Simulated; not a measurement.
Abridged output:

```
Relaxation: its limit of steps is 60 (relax.max_steps)
Pseudopotential: In, paw, valence charge 13
Pseudopotential: S, paw, valence charge 6
Crystal: 8 atoms, lattice volume = 189.286 Å³
Basis set: ecut = 420 eV, 3705 PW (Γ), exchange–correlation on 60×144×54 points (8 copies of the dense FFT grid, shifted against one another)
Bands: 46, of which v1, the nominal top of the filled ones, is band 38 counted from 1 (37 counted from 0)
Symmetry: 8 space group operations
k-points: 40 of 168
Functional: x = pbe(κ = 0.804, μ = 0.2195149727645171), c = pbe(β = 0.06672455060314922)
SCF iter   1: F=—  HF=-26004.255557 eV  |F-HF|=—  |Δ(HF+E_count)|=         —  Δρ=2.95e-2  dr2=1.53e0  ethr=3.10e-3  ⟨swp⟩=7.8  Hψ=8119  notcnv=0  defer=3
SCF iter   2: F=—  HF=-26003.999084 eV  |F-HF|=—  |Δ(HF+E_count)|=   2.56e-1  Δρ=1.62e-2  dr2=4.62e-1  ethr=2.01e-3  ⟨swp⟩=2.0  Hψ=2374  notcnv=0  defer=102
SCF 1 converged in 8 iterations: F = -26003.925664 eV  dr2 = 8.89e-9
relax step   1: F+E_penalty+E_count = -26003.92566433 eV  Δ(F+E_penalty+E_count) = +0.000e0 eV  max|allowed force component| = 3.837e-4 eV/Å  Δτ_max = 0.0000 Å  P = +1.793 GPa  Ω = 189.286 Å³  (8 SCF iters, dr2 threshold 1.00e-7 eV, accepted)
[... steps on the carried basis left out ...]
relax step   9: F+E_penalty+E_count = -26003.69972067 eV  Δ(F+E_penalty+E_count) = +1.566e-3 eV  max|allowed force component| = 1.211e-3 eV/Å  Δτ_max = 0.0000 Å  P = +4.202 GPa  Ω = 176.666 Å³  stress off target by 7.37e-3 GPa  SCF on the basis re-selected at this cell (its energy is not comparable with the rows above)  (6 SCF iters)
SCF converged after 6 iterations
Free energy (F): -26003.699721 eV
Internal energy: -26003.699665 eV  (E = F + TS)
E sigma→0 (E₀):  -26003.699693 eV
Entropy (-TS):   -0.000056 eV (-0.007 meV/atom)
Fermi energy:    8.973395 eV
--- Forces (eV/Å), atoms counted from 1 ---
  atom   1  In    -0.00121093    -0.00010205    -0.00000000
  atom   2  In     0.00121093     0.00010205     0.00000000
  atom   3  In     0.00121093    -0.00010205     0.00000000
  atom   4  In    -0.00121093     0.00010205    -0.00000000
  atom   5  S     -0.00016931     0.00014820    -0.00000000
  atom   6  S      0.00016931    -0.00014820     0.00000000
  atom   7  S      0.00016931     0.00014820     0.00000000
  atom   8  S     -0.00016931    -0.00014820    -0.00000000
--- Stress (GPa, compression-positive) ---
        4.195631       0.000000      -0.000000
        0.000000       4.204473       0.000000
       -0.000000       0.000000       4.207373
  P = ⅓ Tr σ = 4.2025 GPa (42.025 kbar)
--- Relaxed structure (8 steps of the walk, 5 accepted, 1 SCFs on fresh bases) ---
  cell:  # Å, volume = 176.6658 Å³
    - [4.136799041943528, 0.0, 0.0]
    - [0.0, 10.82295735285232, 0.0]
    - [0.0, 0.0, 3.945862914692392]
  atoms:
    - { symbol: In, position: [0.10454245222096867, 0.1212000096521982, 0.5000000000000001] }
    - { symbol: In, position: [0.8954575477790313, 0.8787999903478021, 0.5000000000000001] }
    - { symbol: In, position: [0.3954575477790313, 0.6212000096521982, 0.0] }
    - { symbol: In, position: [0.6045424522209688, 0.3787999903478018, 0.0] }
    - { symbol: S, position: [-0.01085775962156391, 0.6483766833715486, 0.5000000000000001] }
    - { symbol: S, position: [1.0108577596215638, 0.3516233166284516, 0.5000000000000001] }
    - { symbol: S, position: [0.510857759621564, 0.14837668337154855, 0.0] }
    - { symbol: S, position: [0.4891422403784361, 0.8516233166284516, 0.0] }
```

Task: What was computed, and what are the main results?

Result: InS, 8 atoms in the cell, with PBE/PAW, no SOC, earlier PAW set, from a series relaxed to a target (pressure 4.2 GPa). The last SCF converged to F = -26003.699721 eV, or -3250.4625 eV per atom, at a pressure of 4.20 GPa. The total energy compares only with runs of the same code, potentials and settings.

Load acts through the strain it causes; cell and atoms are relaxed under it. Stability against distortions was not tested. The cell was made from InS (space group Pnnm, No. 58) by this change: pressure 4.2 GPa.

Keys are those of the program.
